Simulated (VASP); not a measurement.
**CaO: energy against strain**

CaO (rock salt, Fm-3m, 13.618 Å³/atom and stress up to 0.09 GPa in the relaxed cell, cube axes along x, y and z) under a strain ε along a cube axis (axis z), the other axes held. PBEsol in VASP (plane waves, PAW), 600 eV, 12×12×12 Γ-centred mesh, Gaussian smearing 0.05 eV; ions are relaxed, or left where forces stay under 0.02 eV/Å, within the symmetry of each cell.

Here s stands for strain and y for E less E0.

```csv
strain (%),E less E0 (meV/atom)
-3.00,?
-1.50,2.54
-1.00,1.15
-0.50,0.31
0.00,0.00
0.50,0.17
1.00,0.80
1.50,1.86
```

Q: Fit y against s with a parabola, and predict the withheld value at s = -3.00.

A: Least squares gives y = -0.003 - 0.2057·s + 0.9790·s². Residuals (row less fit): 0.032, -0.032, -0.035, 0.003, 0.031, 0.030, -0.031; standard error 0.039 (degrees of freedom: 4). Twice the quadratic coefficient over the volume, 2 × 0.9790 meV × 10⁴ × 0.1602 / 13.618 Å³, is the elastic constant C11 = 230 ± 4 GPa (± standard error of the fit, which holds the terms cut off). At the withheld row, y = -0.003 - 0.2057 × (-3.0) + 0.9790 × (-3.0)² = 9.425 meV/atom. The calculation gives 10.40 meV/atom, 0.975 meV/atom above the prediction (9.4 % of the range of y in the table). The row lies outside the fitted rows, so this is an extrapolation. From the scatter of the fitted rows alone, a prediction at this place has a standard error of 0.149 meV/atom, so the miss is 6.5 times that.

A polynomial of degree 3 through the 12 other runs of the series gives 10.36 there, so most of the miss is curvature that the fit leaves out. Rows are the converged runs of the series near zero and its far end; series whose fitted rows scatter by over a few per cent of the range, as at a crossing or softening among them, aren't shown in this form, nor equations of state whose B0' disagrees with the runs' pressures. Most that stay on the fit to the last digits aren't either.
